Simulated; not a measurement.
# YCo5: alloy series

Start from YCo5 (space group P6/mmm, No. 191; a = 4.839 Å, c = 3.895 Å; ferromagnetic).

The other end (x = 1) is YRh5 (space group P6/mmm, No. 191; a model cell): 16.34 Å³/atom, gap zero.

Rh replaces a fraction x of Co; each row is one arrangement (x, atoms in the cell, starting space group or random), fully relaxed.

Calculations: unnamed code, PBEsol, PAW, cutoff 420 eV, no SOC.

Notes on the quantities. deviation of the volume from the linear: Vegard-type) interpolation; mixing energy: to 0.01 eV only: unlike meshes or grids.

| change | deviation of the volume from the linear | largest site moment | mixing energy | shortest interatomic distance |
|---|---|---|---|---|
| base | – | 1.52 μB | – | 2.397 Å |
| x(Rh) = 0.2, 6 atoms, P-6m2 | +1.0 % | 1.61 μB | +0.01 eV/atom | 2.374 Å |
| x(Rh) = 0.4, 6 atoms, Cmmm | -0.2 % | 1.29 μB | -0.03 eV/atom | 2.308 Å |
| x(Rh) = 0.6, 6 atoms, Amm2 | +0.2 % | 1.46 μB | -0.01 eV/atom | 2.378 Å |
| x(Rh) = 0.6, 6 atoms, Cmmm | +0.1 % | 1.36 μB | 0.00 eV/atom | 2.425 Å |

Other magnetic orders, which the real material may have, were not ruled out. Each cell is one ordered arrangement of few atoms, which overstates ordering effects compared with a random alloy. No phonon test of stability was made. Spin-polarised in the final run: YCo4Rh, base, YCo3Rh2 and YCo2Rh3; the other runs are not.
